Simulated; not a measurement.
Consider MgSe in the rock salt structure (space group Fm-3m, No. 225).

```
CELL_PARAMETERS angstrom
      0.00000     2.73618     2.73618
      2.73618     0.00000     2.73618
      2.73618     2.73618     0.00000
ATOMIC_POSITIONS crystal
  Mg 0.00000 0.00000 0.00000
  Se 0.50000 0.50000 0.50000
```

Cartesian axes are those of the cell as printed.

Method: plane-wave PAW DFT at the r2SCAN level (unnamed code 500 eV), without spin-orbit coupling.

One thing is altered: a pure shear with ε_xy = ε_yx = 0.0086, atoms relaxed at fixed cell.

Q: Predict the stress tensor and what it implies for the stiffness.

A: Stress of the strained cell less that of the base (GPa, compression positive):
```
   0.01   -0.83    0.00
  -0.83    0.01    0.00
   0.00    0.00   -0.01
```

Then −Δσ/γ with γ = 2ε = 0.0172 gives relaxed-ion elastic constants: C66 ≈ 48 GPa.

Whether these cells are dynamically stable was not tested.
